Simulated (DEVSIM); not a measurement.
Structure: Ni/ZrO2/n-In0.53Ga0.47As capacitor, at 300 K.

Layer 1 from the left is ZrO2, thickness (nm) 2.60. Layer 2 from the left is In0.53Ga0.47As, thickness (nm) 4800, Nd (cm⁻³) 1.4e16.

Metal gate on the left, work function 5.1 eV. Fixed charge at the semiconductor interface 2.2e12 cm⁻² (in units of +e); interface traps 1e10 cm⁻² eV⁻¹, uniform in energy, neutral level at 0.7 of the gap above the valence band.

Constants are typed, rounded textbook-type inputs, not results; the design itself was drawn at random and stands for no fabricated device. Values at 300 K.

ZrO2: gap (eV) 5.7, affinity (eV) 2.6, permittivity 25. In0.53Ga0.47As: gap (eV) 0.74, affinity (eV) 4.51, permittivity 13.9, Nc (cm⁻³) 2.1e17, Nv (cm⁻³) 7.7e18.

Model (solved in DEVSIM): 1D Poisson equation in equilibrium, Boltzmann statistics, complete ionisation; no quantum confinement or tunnelling. Metal contacts follow the ideal Schottky-Mott rule: no Fermi-level pinning, no interface dipoles.

Problem. What does the simulation give for the minimum of the low-frequency capacitance, the threshold voltage (band bending 2φF)?

Solution. minimum of the low-frequency capacitance 0.0623 μF/cm²; threshold voltage (band bending 2φF) -0.03 V.
